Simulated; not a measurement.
A structure of HfS2 on HfS2 on HfS2 on HfS2 on HfS2 (HfS2 octahedral (1T); facing atoms over hollows or bridges) off equilibrium:

```
CELL_PARAMETERS angstrom
      3.61773     0.00000     0.00000
     -1.80887     3.13305     0.00000
      0.00000     0.00000    44.90000
ATOMIC_POSITIONS crystal
  S  0.66667 0.33333 0.20045
  Hf 0.00000 0.00000 0.23274
  S  0.33333 0.66667 0.26503
  S  0.00000 0.00000 0.33408
  Hf 0.33333 0.66667 0.36637
  S  0.66667 0.33333 0.39866
  S  0.33333 0.66667 0.46771
  Hf 0.66667 0.33333 0.50000
  S  0.00000 0.00000 0.53229
  S  0.66667 0.33333 0.60134
  Hf 0.00000 0.00000 0.63363
  S  0.33333 0.66667 0.66592
  S  0.00000 0.00000 0.73497
  Hf 0.33333 0.66667 0.76726
  S  0.66667 0.33333 0.79955
```

Computed with PBE+D3(BJ) (plane waves to 420 eV, PAW). Spin–orbit coupling is left out. Its k-point mesh 9×9×1, Fermi–Dirac width 0.01 eV. A dipole correction is on.

Q: What forces act on the atoms (eV/Å, in the order given)?

A: 
```csv
atom,Fx,Fy,Fz
S1,0.000,0.000,-0.055
Hf2,0.000,0.000,0.038
S3,0.000,0.000,0.053
S4,0.000,0.000,-0.039
Hf5,0.000,0.000,0.001
S6,0.000,0.000,0.041
S7,0.000,0.000,-0.041
Hf8,0.000,0.000,0.000
S9,0.000,0.000,0.041
S10,0.000,0.000,-0.041
Hf11,0.000,0.000,-0.001
S12,0.000,0.000,0.039
S13,0.000,0.000,-0.054
Hf14,0.000,0.000,-0.038
S15,0.000,0.000,0.055
```
